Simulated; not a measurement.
**HoPt2 (Fd-3m, No. 227)**

Method: PBEsol (plane waves, PAW).

Run with plane-wave cutoff 500 eV, 12×12×12 k mesh, Fermi–Dirac smearing 0.1 eV, spin-polarised start, scalar-relativistic PAW data made under PBE.

Cell (relaxed at this level):

```
CELL_PARAMETERS angstrom
      0.00000     3.79511     3.79511
      3.79511     0.00000     3.79511
      3.79511     3.79511     0.00000
ATOMIC_POSITIONS crystal
  Ho 0.50000 0.50000 0.50000
  Ho 0.75000 0.75000 0.75000
  Pt 0.12500 0.12500 0.12500
  Pt 0.62500 0.12500 0.12500
  Pt 0.12500 0.12500 0.62500
  Pt 0.12500 0.62500 0.12500
```

```json
{
 "magnetic moment (largest site, within a sphere)": "3.58 μB",
 "band_gap": "zero (no gap)"
}
```

Note: the magnetic order (ferromagnetic, both Ho moments parallel) was assumed, not searched for or taken from measurement; the 4f shell is treated without U or exact exchange, so its levels and filling can be wrong.

Moments are spin moments.

Spin–orbit coupling is not included.

Static lattice: no zero-point or thermal effects.
